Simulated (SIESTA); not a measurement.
# Worked example: self-consistent single point of CsCl (P4mm, 2 atoms in the cell) in SIESTA

Level of theory: GGA PBE, numerical atomic orbitals TZP, PseudoDojo PBE standard norm-conserving potentials (rewritten from UPF to PSML) (SIESTA 5.4.2).

This input was run:

```
# files in the folder: Cs.psml Cl.psml (PseudoDojo PBE standard)
SystemName  CsCl
SystemLabel cscl

NumberOfAtoms                2
NumberOfSpecies              2
%block ChemicalSpeciesLabel
  1 55 Cs
  2 17 Cl
%endblock ChemicalSpeciesLabel
LatticeConstant              1.0 Ang
%block LatticeVectors
     4.140600000    0.000000000    0.000000000
     0.000000000    4.140600000    0.000000000
     0.000000000    0.000000000    4.140600000
%endblock LatticeVectors
AtomicCoordinatesFormat      Ang
%block AtomicCoordinatesAndAtomicSpecies
     0.000000000    0.000000000    0.050001886  1
     2.070300000    2.070300000    2.070300000  2
%endblock AtomicCoordinatesAndAtomicSpecies

XC.functional                GGA
XC.authors                   PBE
PAO.BasisSize                TZP
PAO.EnergyShift              0.01 Ry
MeshCutoff                   350 Ry
%block kgrid.MonkhorstPack
    5   0   0  0.0
    0   5   0  0.0
    0   0   5  0.0
%endblock kgrid.MonkhorstPack
OccupationFunction           FD
ElectronicTemperature        0.02 eV

MaxSCFIterations             150
SCF.Mixer.Method             Broyden
SCF.Mixer.Weight             0.25
SCF.Mixer.History            6
SCF.DM.Tolerance             1.0E-04
Diag.ParallelOverK           true
WriteForces                  true
Charge.Mulliken              end
```

Output, abridged:

```
reinit: Reading from file input.fdf

reinit: System Name: CsCl
reinit: System Label: cscl

coor:   Atomic-coordinates input format  =     Cartesian coordinates
coor:                                          (in Angstroms)

siesta: Atomic coordinates (Bohr) and species
siesta:      0.00000   0.00000   0.09449  1        1
siesta:      3.91230   3.91230   3.91230  2        2

siesta: System type = bulk

initatomlists: Number of atoms, orbitals, and projectors:      2    27    36

siesta: ******************** Simulation parameters ****************************
redata: Spin configuration                          = none
redata: Time-Reversal Symmetry                      = T
redata: Number of Atomic Species                    =        2
redata: Mesh Cutoff                                 =   350.0000 Ry
redata: Net charge of the system                    =     0.0000 |e|
redata: Min. number of SCF Iter                     =        0
redata: Max. number of SCF Iter                     =      150
redata: SCF convergence failure will abort job
redata: SCF mix quantity                            = Hamiltonian
redata: Mix DM or H after convergence               =   F
redata: Recompute H after scf cycle                 =   F
redata: Mix DM in first SCF step                    =   T
redata: No kicks to SCF
redata: DM Mixing Weight for Kicks                  =     0.5000
redata: Require Harris convergence for SCF          =   F
redata: Harris energy tolerance for SCF             =     0.000100 eV
redata: Require DM convergence for SCF              =   T
redata: DM tolerance for SCF                        =     0.000100
redata: Require EDM convergence for SCF             =   F
redata: EDM tolerance for SCF                       =     0.001000 eV
redata: Require H convergence for SCF               =   T
redata: Hamiltonian tolerance for SCF               =     0.001000 eV
redata: Require (free) Energy convergence for SCF   =   F
redata: (free) Energy tolerance for SCF             =     0.000100 eV
redata: Using DFT-D3 dispersion                     =   F
redata: Using Saved Data (generic)                  =   F
redata: Method of Calculation                       = Diagonalization
redata: Electronic Temperature                      =   232.0904 K
redata: Number of TDED substeps                     =        3
redata: Dynamics option                             = Single-point calculation
redata: Save all siesta data in one NC              =   F
redata: ***********************************************************************

%block SCF.Mixers
  Broyden
%endblock SCF.Mixers

%block SCF.Mixer.Broyden
  # Mixing method
  method broyden

  # Mixing options
  weight 0.2500
  weight.linear 0.2500
  weight.prime 0.2500
  history 6
%endblock SCF.Mixer.Broyden

DM_history_depth set to one: no extrapolation allowed by default for geometry relaxation
Size of DM history Fstack: 1
Total number of electrons:    16.000000
Total ionic charge:    16.000000

* ProcessorY, Blocksize:    1  28

* Orbital distribution balance (max,min):    27    27

 Kpoints in:           75 . Kpoints trimmed:           63

siesta: k-grid: Number of k-points = 63
siesta: k-points from Monkhorst-Pack grid
siesta: k-cutoff (effective) =    10.352 Ang
siesta: k-point supercell and displacements
siesta: k-grid:     5     0     0      0.000
siesta: k-grid:     0     5     0      0.000
siesta: k-grid:     0     0     5      0.000

diag: Algorithm                                     = D&C
diag: Parallel over k                               =   F
diag: Use parallel 2D distribution                  =   F
diag: Parallel block-size                           = 28
diag: Parallel distribution                         =     1 x     1
diag: Used triangular part                          = Lower
diag: Absolute tolerance                            =  0.100E-15
diag: Orthogonalization factor                      =  0.100E-05
diag: Memory factor                                 =  1.0000

superc: Internal auxiliary supercell:     5 x     5 x     5  =     125
superc: Number of atoms, orbitals, and projectors:    250   3375   4500

                        Single-point calculation

superc: Internal auxiliary supercell:     5 x     5 x     5  =     125
superc: Number of atoms, orbitals, and projectors:    250   3375   4500

outcell: Unit cell vectors (Ang):
        4.140600    0.000000    0.000000
        0.000000    4.140600    0.000000
        0.000000    0.000000    4.140600

outcell: Cell vector modules (Ang)   :    4.140600    4.140600    4.140600
outcell: Cell angles (23,13,12) (deg):     90.0000     90.0000     90.0000
outcell: Cell volume (Ang**3)        :     70.9888
new_DM -- step:     1
Initializing Density Matrix...

Attempting to read DM from file... Failed...
DM filled with atomic data:

InitMesh: MESH = 48 x 48 x 48 = 110592
InitMesh: Mesh cutoff (required, used) =   350.000   371.414 Ry

stepf: Fermi-Dirac step function

        iscf     Eharris(eV)        E_KS(eV)     FreeEng(eV)     dDmax    Ef(eV) dHmax(eV)
   scf:    1    -1084.570233    -1084.264430    -1084.264430  1.716986 -4.785893  2.908703
   scf:    2    -1084.723426    -1084.511528    -1084.511528  0.094417 -5.278528  1.592439
   scf:    3    -1084.671469    -1084.611578    -1084.611578  0.101129 -5.915467  0.386512
   scf:    4    -1084.619724    -1084.616239    -1084.616239  0.087314 -6.158972  0.070073
   scf:    5    -1084.616457    -1084.616371    -1084.616371  0.003635 -6.178764  0.017837
   scf:    6    -1084.616386    -1084.616378    -1084.616378  0.001450 -6.176455  0.013856
   scf:    7    -1084.616389    -1084.616384    -1084.616384  0.000842 -6.172986  0.007261
   scf:    8    -1084.616386    -1084.616385    -1084.616385  0.000598 -6.170932  0.000511
   scf:    9    -1084.616385    -1084.616385    -1084.616385  0.000110 -6.170762  0.000092
   scf:   10    -1084.616385    -1084.616385    -1084.616385  0.000018 -6.170712  0.000061

SCF Convergence by DM+H criterion
max |DM_out - DM_in|         :     0.0000181522
max |H_out - H_in|      (eV) :     0.0000606849
SCF cycle converged after 10 iterations

Using DM_out to compute the final energy and forces

siesta: E_KS(eV) =            -1084.6164

siesta: E_KS - E_eggbox =     -1084.6164

siesta: Atomic forces (eV/Ang):
     1   -0.000000    0.000000   -0.056748
     2    0.000000    0.000000    0.056793
   Tot   -0.000000    0.000000    0.000046
   Max    0.056793
   Res    0.032776    sqrt( Sum f_i^2 / 3N )
   Max    0.056793    constrained

Stress tensor Voigt[x,y,z,yz,xz,xy] (kbar):      -10.23      -10.23      -10.14        0.00       -0.00        0.00
(Free)E + p*V (eV/cell)    -1084.1645
Target enthalpy (eV/cell)    -1084.6164

siesta: Program's energy decomposition (eV):
siesta: Ebs     =      -215.180023
siesta: Eions   =      1738.913154
siesta: Ena     =       508.158755
siesta: Ekin    =       296.048842
siesta: Enl     =       150.283546
siesta: Eso     =         0.000000
siesta: Edftu   =         0.000000
siesta: DEna    =        10.838947
siesta: DUscf   =         0.469575
siesta: DUext   =         0.000000
siesta: Ex      =      -286.175032
siesta: Ec      =       -25.327865
siesta: Exc     =      -311.502897
siesta: Eharris =     -1084.616385
siesta: Etot    =     -1084.616385
siesta: FreeEng =     -1084.616385

siesta: Atomic forces (eV/Ang):
siesta:      1   -0.000000    0.000000   -0.056748
siesta:      2    0.000000    0.000000    0.056793
siesta: ----------------------------------------
siesta:    Tot   -0.000000    0.000000    0.000046

siesta: Stress tensor (static) (eV/Ang**3):
siesta:    -0.006385   -0.000000   -0.000000
siesta:     0.000000   -0.006385    0.000000
siesta:    -0.000000    0.000000   -0.006327

siesta: Cell volume =         70.988800 Ang**3

siesta: Pressure (static):
siesta:                Solid            Molecule  Units
siesta:           0.00006933          0.00006346  Ry/Bohr**3
siesta:           0.00636534          0.00582679  eV/Ang**3
siesta:          10.19840196          9.33554916  kBar

mulliken: Atomic and Orbital Populations:

Species: Cs
Atom  Qatom  Qorb
               5s      6s      6s      6s      5py     5pz     5px     6py
               6pz     6px
   1  8.693   1.800   0.421  -0.465   0.517   1.935   1.935   1.935   0.204
              0.205   0.204

Species: Cl
Atom  Qatom  Qorb
               3s      3s      3s      3py     3pz     3px     3py     3pz
               3px     3py     3pz     3px     3Pdxy   3Pdyz   3Pdz2   3Pdxz
               3Pdx2-y2
   2  7.307   1.728  -0.051   0.164   1.855   1.854   1.855  -0.232  -0.232
             -0.232   0.196   0.197   0.196   0.003   0.003   0.001   0.003

              0.001

mulliken: Qtot =       16.000

Mulliken Atomic Populations:
Atom #   charge [q] valence [e]  Species
     1     0.307143    8.692857  Cs
     2    -0.307143    7.307143  Cl
 Total    -0.000000
```

The run converged in 10 iterations.

The starting cell has typed, rounded lattice constants, without a prior relaxation at this level. Its lattice was rescaled by up to half a per cent. One atom was moved a little off its site on purpose. Values carry the incompleteness of an atom-centred basis.
